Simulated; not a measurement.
The starting structures come from a database of crystals and need not be the phases stable at ambient conditions.

By PBEsol, the system below comes out a metal.

Number of open channels of spin up (imposed ferromagnetic order) at the Fermi level over the two-dimensional zone of FeCo3 (Pm-3m, Cu3Au type, not sure to be the ambient phase, 4 atoms a cell, 11.1 Å³ an atom, -8 GPa at this level), current along the normal of (110), in fractions of the in-plane reciprocal vectors; no spin-orbit coupling.

Method: PBEsol (plane waves, PAW).

```
|99755555555555555555555579|
|97755555555555555555555577|
|97775555555555555555555777|
|97775555555555555555555777|
|97727555555555555555557277|
|97777755555022205555577777|
|97777772222222222222777777|
|57725552222222222222555277|
|59555552222222222222555559|
|57725552222222222222555277|
|97777772222222222222777777|
|97777755555022205555577777|
|97727555555555555555557277|
|97775555555555555555555777|
|97775555555555555555555777|
|97755555555555555555555577|
|99755555555555555555555579|
|99555555555555555555555559|
```
Scale: ten equal steps from 0 (start of '0') to 4 (end of '9'), in the order '0123456789'; x runs from -0.500 to 0.462, y from -0.500 (bottom) to 0.444 (top).

Question: The cell's area is 17.68 Å². Estimate the mean number of channels and the conductance per area of one spin.

Answer: Mean 2.13 channels, 1 % of the zone closed; G/A = 3.874 × 10⁻⁵ S × 2.13 / 17.68 Å² = 0.47 × 10¹⁵ S/m².
